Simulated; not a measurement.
The parent structure is LiOsO3 (space group R3c, No. 161).

```cif
data_Li6O18Os6
_chemical_formula_sum 'Li6 Os6 O18'
_space_group_name_H-M_alt 'R3c :H'
_space_group_IT_number 161
_space_group_name_Hall 'R 3 -2"c'
_cell_length_a 5.02964
_cell_length_b 5.02964
_cell_length_c 13.21903
_cell_angle_alpha 90.000
_cell_angle_beta 90.000
_cell_angle_gamma 120.000
loop_
_atom_site_label
_atom_site_type_symbol
_atom_site_symmetry_multiplicity
_atom_site_Wyckoff_symbol
_atom_site_fract_x
_atom_site_fract_y
_atom_site_fract_z
_atom_site_occupancy
Li1 Li 6 a 0.00000 0.00000 0.28499 1
Os1 Os 6 a 0.00000 0.00000 0.99998 1
O1 O 18 b 0.03832 0.33661 0.08095 1
```
(The calculation used a cell of 10 atoms; values per cell refer to that cell.)

Level of theory: PBEsol (PAW; 420 eV plane waves; no spin-orbit coupling).

One change was made to it. Results:

```csv
quantity,base,after
lattice parameter a,5.030 Å,5.023 Å
band gap,zero,zero
c/a ratio,2.628,2.629
```

What was done to the base?
A. P = 7.5 GPa
B. P = −2 GPa
C. P = 1.5 GPa
D. P = 0.7 GPa

D, P = 0.7 GPa. For comparison, the lattice parameter a in the other runs: P = 1.5 GPa gives 5.013 Å; P = 7.5 GPa gives 4.952 Å; P = −2 GPa gives 5.052 Å.

Each relaxation kept the symmetry of its starting cell; stability was not tested. Starting moments died away in a run here; a magnetic solution may still exist. No Hubbard U is applied, and the spin state is the run's own (LiOsO3 without spin polarisation); the real compound is also a metal, with no magnetic order known.
